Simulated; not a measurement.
Start from ScCuO₂ (space group P6_3/mmc, No. 194; a = 3.203 Å, c = 11.284 Å). Axes: x lies along a and z along c of the hexagonal cell.

All numbers come from DFT with PBEsol, PAW potentials and a 420 eV plane-wave cutoff, spin-orbit coupling left out.

Now apply this change: the cell is scaled by 1.0106 in all directions; the atoms relax in the strained cell.

Question: Predict the stress tensor and what it implies for the stiffness.

Answer: Stress of the strained cell less that of the base (GPa, compression positive):
```
  -3.94    0.00    0.00
   0.00   -3.94    0.00
   0.00    0.00   -6.00
```

Then B = −ΔP/(ΔV/V₀) with ΔV/V₀ = 0.0321 gives secant stiffness values (nonlinear terms included at this strain): B (at held cell shape, above the free-shape value) ≈ 144 GPa.

As a check, the harmonic strain energy −½ V₀ Δσ:ε is 5.8 meV/atom; the computed energy rise is 6.0 meV/atom.

No phonon test of stability was made. No Hubbard U is applied. All final runs are without spin polarisation.
